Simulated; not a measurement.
Cost and result by functional for the surface energy of the (10-10) surface of Ti3Al in its 1x1 cell (cut with top plane 2 Ti, bottom plane 2 Ti), outermost plane spacing 0.82 Å in the ideal cut, in the program (plane waves, PAW). Single points on the PBE structure, on one kind of machine; costs are rough ratios of the slab run's core time (references not counted) to the cheapest single point. r2SCAN's cost holds its higher cutoff (500 against 420 eV). Differences are taken against r2SCAN for comparison alone: no measured value is at hand, so the table doesn't rank accuracy.

Model: 24-atom slab, Al6Ti18, 13.3 Å thick at the start, 8x7x1 mesh, Fermi-Dirac 0.1 eV, dipole correction, all atoms relaxed; held to the start's symmetry, so lower structures may exist; no spin, no spin-orbit, no U. These notes are the PBE run's.

```
functional                     relative cost  surface energy (J/m²)  less r2SCAN (J/m²)
-----------------------------  -------------  ---------------------  ------------------
RPBE                                       1                   1.89               -0.32
LDA                                        1                   2.28                0.07
PBEsol                                     1                   2.21                0.00
r2SCAN                                     2                   2.20                0.00
PBE (the relaxed run's value)              –                   2.03               -0.18
```

The values span 0.39 J/m², while the single points' costs differ by a factor of roughly 2. Differences are of unrounded values.

The program is a first-principles code.
